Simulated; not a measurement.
## C, response to strain

Start from C in the diamond structure (space group Fd-3m, No. 227).

```xyz
2
Lattice="0.0000 1.7858 1.7858 1.7858 0.0000 1.7858 1.7858 1.7858 0.0000" Properties=species:S:1:pos:R:3 pbc="T T T"
C      0.0000     0.0000     0.0000
C      0.8929     0.8929     0.8929
```

Cartesian axes are those of the cell as printed.

Strains are applied to the cell and any free atomic positions relax.

Level of theory: PBE (PAW; 420 eV plane waves; no SOC).

Candidates:
(a) uniaxial strain ε_zz = +1.50 %
(b) uniaxial strain ε_zz = +0.50 %
(c) uniaxial strain ε_zz = +1.00 %
(d) uniaxial strain ε_zz = −3.00 %
(e) uniaxial strain ε_zz = −0.50 %

For the base:

- Band gap: 4.13 eV

### Question
Order them by band gap, highest first.

### Answer
(b) uniaxial strain ε_zz = +0.50 % (4.06 eV), (e) uniaxial strain ε_zz = −0.50 % (4.01 eV), (c) uniaxial strain ε_zz = +1.00 % (3.98 eV), (a) uniaxial strain ε_zz = +1.50 % (3.91 eV), (d) uniaxial strain ε_zz = −3.00 % (3.40 eV)

Stability against distortions was not tested.
